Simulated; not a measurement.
Start of a relaxation of Cu(Ga,Al)Se2 alloy cell AlCu2GaSe4 (chalcopyrite start), prepared with a machine-learned potential:

```yaml
crystal:
  lattice:
    - [5.66726, 0.00000, 0.00000]
    - [0.00000, 5.66742, 0.00000]
    - [0.00000, 0.00000, 11.20513]
  atoms:
    - { symbol: Cu, position: [0.00000, 0.00000, 0.99994] }
    - { symbol: Cu, position: [0.50000, 0.50000, 0.49998] }
    - { symbol: Cu, position: [0.00000, 0.50000, 0.25002] }
    - { symbol: Cu, position: [0.50000, 0.00000, 0.75006] }
    - { symbol: Ga, position: [0.00000, 0.00000, 0.50011] }
    - { symbol: Al, position: [0.50000, 0.50000, 0.99948] }
    - { symbol: Ga, position: [0.50000, 0.00000, 0.24989] }
    - { symbol: Al, position: [0.00000, 0.50000, 0.75052] }
    - { symbol: Se, position: [0.25630, 0.25156, 0.62563] }
    - { symbol: Se, position: [0.75630, 0.74844, 0.12437] }
    - { symbol: Se, position: [0.75000, 0.24589, 0.87500] }
    - { symbol: Se, position: [0.25000, 0.74168, 0.37500] }
    - { symbol: Se, position: [0.24370, 0.25156, 0.12437] }
    - { symbol: Se, position: [0.74370, 0.74844, 0.62563] }
    - { symbol: Se, position: [0.75000, 0.25832, 0.37500] }
    - { symbol: Se, position: [0.25000, 0.75411, 0.87500] }
```

Calculation: PBE (plane waves to 420 eV, PAW). No spin–orbit coupling. Its k-point mesh 4×4×2, Fermi–Dirac width 0.01 eV.

Held fixed: nothing of the cell; free forces relaxed under 0.03 eV/Å.

Task: What does it relax into, and how much energy is released?

Result: The energy falls by 0.026 eV, and the end has space group P222_1, which the start had and the run cannot lower.

```yaml
crystal:
  lattice:
    - [5.65930, 0.00000, 0.00000]
    - [0.00000, 5.65685, 0.00000]
    - [0.00000, 0.00000, 11.20793]
  atoms:
    - { symbol: Cu, position: [0.00000, 0.00000, 0.99893] }
    - { symbol: Cu, position: [0.50000, 0.50000, 0.50110] }
    - { symbol: Cu, position: [0.00000, 0.50000, 0.24890] }
    - { symbol: Cu, position: [0.50000, 0.00000, 0.75107] }
    - { symbol: Ga, position: [0.00000, 0.00000, 0.50024] }
    - { symbol: Al, position: [0.50000, 0.50000, 0.99964] }
    - { symbol: Ga, position: [0.50000, 0.00000, 0.24976] }
    - { symbol: Al, position: [0.00000, 0.50000, 0.75036] }
    - { symbol: Se, position: [0.25225, 0.25175, 0.62719] }
    - { symbol: Se, position: [0.75225, 0.74825, 0.12281] }
    - { symbol: Se, position: [0.75000, 0.25178, 0.87500] }
    - { symbol: Se, position: [0.25000, 0.74359, 0.37500] }
    - { symbol: Se, position: [0.24775, 0.25175, 0.12281] }
    - { symbol: Se, position: [0.74775, 0.74825, 0.62719] }
    - { symbol: Se, position: [0.75000, 0.25641, 0.37500] }
    - { symbol: Se, position: [0.25000, 0.74822, 0.87500] }
```
